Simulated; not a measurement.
Consider the strain energy of Zn, cell A over cell B. The value is E(A) − E(B), in meV per atom.

A: Zn (hcp, P6₃/mmc), 2 atoms in the cell, strained: lattice held at the given values, k-point mesh 20×20×9 on the run's own vectors.
```xyz
2
Lattice="2.5941 0.0000 0.0000 -1.2971 2.2466 0.0000 0.0000 0.0000 5.1883" Properties=species:S:1:pos:R:3 pbc="T T T"
Zn     0.0000     1.4977     1.2971
Zn     1.2971     0.7489     3.8912
```

B: Zn (hcp, P6₃/mmc), 2 atoms in the cell, strained: lattice held at the given values, k-point mesh 20×20×9 on the run's own vectors.
```
CELL_PARAMETERS angstrom
      2.65292     0.00000     0.00000
     -1.32646     2.29749     0.00000
      0.00000     0.00000     4.96096
ATOMIC_POSITIONS crystal
  Zn 0.33333 0.66667 0.25000
  Zn 0.66667 0.33333 0.75000
```

Plane-wave PAW calculations with the program, its PAW set soft_1, cutoff 420 eV, 500 eV for r2SCAN. The structures are at rest with PBE+D3(BJ), within the held lattices; other levels are single points on them. Neutral cells; Fermi-Dirac smearing of at most 0.10 eV in the solids, energies taken to zero width. The lattices are those relaxed with PBE+D3(BJ) or held as stated, so at other levels the solids can be strained, which adds to the spread. A dispersion term (D3(BJ), or D4 for r2SCAN) was computed beside these levels and is taken off wherever the name lacks it. No zero-point or thermal terms.

Levels: PBE, PBE+D3(BJ), LDA, RPBE, r2SCAN, r2SCAN+D4.

Q: Which lies lower at each level?

A: too close to call: PBE (0), PBE+D3(BJ) (-1); Zn (hcp, P6₃/mmc) (A): LDA (-14), r2SCAN (-7), r2SCAN+D4 (-7); Zn (hcp, P6₃/mmc) (B): RPBE (5) (values in meV/atom; within 4 meV/atom of zero counts as too close to call). The levels span 19 meV/atom, from LDA (-14) to RPBE (5). They disagree on the sign.
